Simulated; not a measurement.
Faces of bcc Na, relaxed in 1x1 cells (a = 4.200 Å):

The numbers are results of PBE (plane waves to 420 eV, PAW), not measurements.

```
face   γ (J/m²)
-----  --------
(100)      0.23
(110)      0.21
(111)      0.25
(210)      0.22
(221)      0.24
(320)      0.22
```

Q: In the Wulff construction from these faces alone, which appear on the equilibrium crystal, and with what shares of the area?

A: (110) 56 %, (210) 38 %, (100) 4 %, (221) 2 %. Cut off by their neighbours: (111), (320). (111) misses by under 0.01 J/m². (320) misses by under 0.01 J/m². The area-weighted mean is 0.22 J/m². The shares are those of the table's values taken as exact: a shift of 0.01 J/m² in one face, which slabs this thin can't rule out, would change them and could remove (221) or bring in (320).
